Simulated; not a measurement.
Functionals compared on a O vacancy (middle of the slab) in a 3x3 cell of the 1x1 (100) surface of rock-salt MgO (cut with top plane Mg + O), in the program (plane waves, PAW). The structure was relaxed with PBE; the other rows are single points on it, each with its references at the same level. Formation energies are against the slab without the vacancy and half an O2 molecule. Cutoff 420 eV (500 eV for r2SCAN). The points keep PBE's geometry, so relaxation under r2SCAN and HSE06 is left out. The neutral vacancy keeps an electron pair in a level inside MgO's gap, so the gaps below run from that level to the lowest empty one and aren't those of clean MgO. All three functionals used the mesh 2x2x1.

Slab: 71 atoms, 6.4 Å thick at the start (thin: gaps and levels are the slab's own); k 2x2x1, smearing 0.01 eV, dipole-corrected; 18 atoms held, the rest relaxed; start symmetry kept, larger cells not searched; spin-polarised from one start with parallel moments (other orders not tried), no spin-orbit, no U. The starting moment vanished. These notes are the PBE run's. r2SCAN: The program's check for a lower electronic state was not made. HSE06: The program's check for a lower electronic state was not made.

```tsv
functional	formation energy (eV)	gap of the slab on its k-mesh (eV)	highest filled level below the top vacuum level (eV)	magnetic moment of the cell (μB)
PBE	6.49	1.14	2.65	0.00
r2SCAN	7.26	1.44	2.60	0.00
HSE06	[?]	[?]	[?]	0.00
```

Question: What belongs in the gaps?

Answer: 
- HSE06, formation energy (eV): 6.86
- HSE06, gap of the slab on its k-mesh (eV): 1.70
- HSE06, highest filled level below the top vacuum level (eV): 2.83

The program is a first-principles code.
